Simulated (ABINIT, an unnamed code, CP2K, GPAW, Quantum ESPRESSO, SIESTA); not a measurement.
## One structure in several programs: SrMg₃ (I4/mmm, 4 atoms in the cell)

Self-consistent single point.

```
SrMg3
1.0
   -2.81647     2.81647     3.68196
    2.81647    -2.81647     3.68196
    2.81647     2.81647    -3.68196
Sr Mg
1 3
Direct
  0.00000   0.00000   0.00000
  0.50000   0.50000   0.00000
  0.25000   0.75000   0.50000
  0.75000   0.25000   0.50000
```

All programs got the same cell, k-point mesh and kind of occupations (in the unnamed code's words: kpoints.mp_grid.grid = 7 7 7; scf.occupations.method = gaussian; scf.occupations.width = 0.2 eV); potentials, basis and cutoffs are each program's usual ones.

```
code                                                                                                                                 model  pressure (GPa)  k-points        cutoff
----------------  ------------------------------------------------------------------------------------------------------------------------  --------------  --------  ------------
CP2K                                                  LDA (Pade form), GPW, DZVP-MOLOPT-SR-GTH basis, GTH-PADE potentials (GTH_POTENTIALS)           -1.78       172  grid 1000 Ry
SIESTA            LDA PW92, numerical atomic orbitals DZP, PseudoDojo LDA standard norm-conserving potentials (rewritten from UPF to PSML)            1.11       172   grid 400 Ry
Quantum ESPRESSO                                                                       LDA (PZ), GBRV 1.5 ultrasoft (LDA) pseudopotentials           -2.43        40         40 Ry
ABINIT                                                     LDA (PW92), norm-conserving pseudopotentials (PseudoDojo nc-sr-04 LDA standard)           -2.40        40       1143 eV
GPAW                                                                         LDA (Perdew-Wang 92), GPAW PAW datasets LDA (gpaw-data 1.0.1)           -2.32        40        800 eV
unnamed                                                                                                LDA (PW92), PAW files made with PBE           -2.41        40       default
```

The spread over the programs that give each value: pressure within 3.54 GPa.

The starting cell comes from a database of computed structures (which also holds hypothetical and non-ambient phases and stackings), without a prior relaxation at this level. Its lattice was rescaled by a random factor within 2.5 % of one.

Q: Why do the programs differ, and what cannot be compared?

A: Differences of this kind can come from the potentials, where these differ, and from what each basis and cutoff leave unconverged. The zero of total energies and Fermi levels follows the potentials and each program's conventions, so they are not compared here. CP2K and SIESTA use small atom-centred bases, whose incompleteness enters pressures, forces and empty levels differently from a plane-wave cutoff. The unnamed code's pressure is given at a fixed set of plane waves, as the other plane-wave codes print theirs. The same LDA comes in different parametrisations, which differ slightly. The programs reduce the same mesh by symmetry to different extents, which changes the work and not the result. In the pressure, SIESTA (by 3.52) lies more than 1 GPa from the median of the plane-wave programs.

Left out of this page: Elk and FLEUR (not drawn, or without a comparable value).

The unnamed code is a quantum-chemistry and plane-wave program.

Keys are those of the unnamed code.
